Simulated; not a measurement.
**Step by step: formation energy of AlCo (CsCl type, Pm-3m) from the elements**

This concerns the formation energy of AlCo (CsCl type, Pm-3m) from the elements. Reaction: Co (hcp) + Al (fcc) → AlCo (CsCl type). Negative: the products are lower in energy. The value is per atom of the solid.

AlCo (CsCl type, Pm-3m), 2 atoms in the cell; spin state with PBE: no moments. Conventional cell: a = 2.8528 Å, b = 2.8528 Å, c = 2.8528 Å, α = 90.00°, β = 90.00°, γ = 90.00°.

Co (hcp, P6₃/mmc), 2 atoms in the cell; spin state with PBE: parallel moments, net moment 3.2 μB a cell.

Method: PAW, neutral cells at 0 K with nuclei at rest, on structures from PBE. The program runs with its default PAW set. Other levels take these structures. The lattices are those relaxed with PBE, so at other levels the solids can be strained, which adds to the spread. A dispersion term (D3(BJ), or D4 for r2SCAN) was computed beside these levels and is taken off wherever the name lacks it. Spin states are those reached from the starting moments, not proven ground states.

Total energies of the cells in eV, at zero smearing width. They compare only within one column; the weights balance every element.

```csv
cell,atoms,weight,PBE,PBE+D3(BJ)
AlCo (CsCl type),2,+2,-5664.83771,-5665.70389
Co (hcp),2,−1,-10252.30278,-10253.13539
Al (fcc),1,−2,-537.50370,-537.84002
```

PBE: 2 × (-5664.83771) − (-10252.30278) − 2 × (-537.50370) = -2.365 eV; dividing by 4 atoms gives -0.59 eV/atom.

PBE+D3(BJ): 2 × (-5665.70389) − (-10253.13539) − 2 × (-537.84002) = -2.592 eV; dividing by 4 atoms gives -0.65 eV/atom.

What follows from the PBE value: A formula unit of AlCo has 2 atoms, so it forms with -0.5913 × 2 = -1.183 eV, or -114.1 kJ/mol at 96.485 kJ/mol per eV.
